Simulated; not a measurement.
Terminations of the (110) surface of bcc Ta, measured from the surface 'clean 1x1'. Atoms come from or go to: Ag: fcc Ag, Bi: rhombohedral Bi, Hf: hcp Hf, Pb: fcc Pb, Rh: fcc Rh, Ru: hcp Ru, Sb: rhombohedral Sb, Sn: beta tin, Ta: bcc Ta, Ti: hcp Ti, Zn: hcp Zn, Zr: hcp Zr. ΔE is the energy of forming the row's surface from that one (negative: more stable at these reservoirs); the vacuum level's shift is aligned on the shared bottom. No zero-point or thermal terms. These are constructed structures in small cells; real faces may alloy, dewet or reconstruct in larger ones, and not all known structures of the face are among them. Slabs of about 11 Å with all that they carry, Fermi-Dirac smearing of 0.1 eV. Bottom of the slabs: a bare face, its two planes held. Relaxed from the named starts with such symmetry as they have, on meshes of like density; energies extrapolated to zero smearing; no spin-orbit coupling, no U. Spin-polarised runs, if any, are marked in brackets, and their order is one that fits the cell; the others ran without spin. A dash marks a value that is undefined for that row (no clear gap, or no work function of a gapped slab) or was not read reliably on its mesh.

Calculation: PBE (plane waves to 420 eV, PAW).

```json
[
 {"surface": "a pseudomorphic layer of Hf in the host's stacking", "atoms added per 1x1": "+1 Hf", "ΔE per 1x1 (eV)": "-0.06", "shift of the vacuum level (eV)": "-0.28", "work function (eV)": "4.45"},
 {"surface": "one row in 4 of the top plane missing", "atoms added per 1x1": "-0.25 Ta", "ΔE per 1x1 (eV)": "0.26", "shift of the vacuum level (eV)": "-0.60", "work function (eV)": "4.13"},
 {"surface": "a cell of two sites (a+b, b-a) layer of Sb, one a cell, on the site that continues the host's stacking", "atoms added per 1x1": "+0.5 Sb", "ΔE per 1x1 (eV)": "-0.77", "shift of the vacuum level (eV)": "0.10", "work function (eV)": "4.83"},
 {"surface": "a layer of Ru in place of the third plane", "atoms added per 1x1": "+1 Ru, -1 Ta", "ΔE per 1x1 (eV)": "-0.38", "shift of the vacuum level (eV)": "0.10", "work function (eV)": "4.84"},
 {"surface": "a pseudomorphic layer of Zn in the host's stacking", "atoms added per 1x1": "+1 Zn", "ΔE per 1x1 (eV)": "[?]", "shift of the vacuum level (eV)": "-0.35", "work function (eV)": "4.39"},
 {"surface": "a layer of Ag in place of the second plane", "atoms added per 1x1": "+1 Ag, -1 Ta", "ΔE per 1x1 (eV)": "0.91", "shift of the vacuum level (eV)": "0.22", "work function (eV)": "4.96"},
 {"surface": "a layer of Rh in place of the third plane", "atoms added per 1x1": "+1 Rh, -1 Ta", "ΔE per 1x1 (eV)": "-0.71", "shift of the vacuum level (eV)": "0.09", "work function (eV)": "4.83"},
 {"surface": "a cell of two sites (a+b, b-a) surface alloy, Ti on one Ta site of the top plane", "atoms added per 1x1": "-0.5 Ta, +0.5 Ti", "ΔE per 1x1 (eV)": "-0.06", "shift of the vacuum level (eV)": "-0.27", "work function (eV)": "4.46"},
 {"surface": "p(2x2) layer of Sn, one a cell, on the site that continues the host's stacking", "atoms added per 1x1": "+0.25 Sn", "ΔE per 1x1 (eV)": "-0.22", "shift of the vacuum level (eV)": "-0.01", "work function (eV)": "4.72"},
 {"surface": "a layer of Zr in place of the second plane", "atoms added per 1x1": "-1 Ta, +1 Zr", "ΔE per 1x1 (eV)": "[?]", "shift of the vacuum level (eV)": "0.04", "work function (eV)": "4.77"},
 {"surface": "a cell of two sites (a+b, b-a) surface alloy, Pb on one Ta site of the top plane", "atoms added per 1x1": "+0.5 Pb, -0.5 Ta", "ΔE per 1x1 (eV)": "[?]", "shift of the vacuum level (eV)": "-0.77", "work function (eV)": "3.96"},
 {"surface": "p(2x2) layer of Bi, one a cell, on the site that continues the host's stacking", "atoms added per 1x1": "+0.25 Bi", "ΔE per 1x1 (eV)": "-0.38", "shift of the vacuum level (eV)": "-0.16", "work function (eV)": "4.56"}
]
```

Q: Complete the blanks.

A: 
- a pseudomorphic layer of Zn in the host's stacking, ΔE per 1x1 (eV): -0.53
- a layer of Zr in place of the second plane, ΔE per 1x1 (eV): 0.42
- a cell of two sites (a+b, b-a) surface alloy, Pb on one Ta site of the top plane, ΔE per 1x1 (eV): -0.34
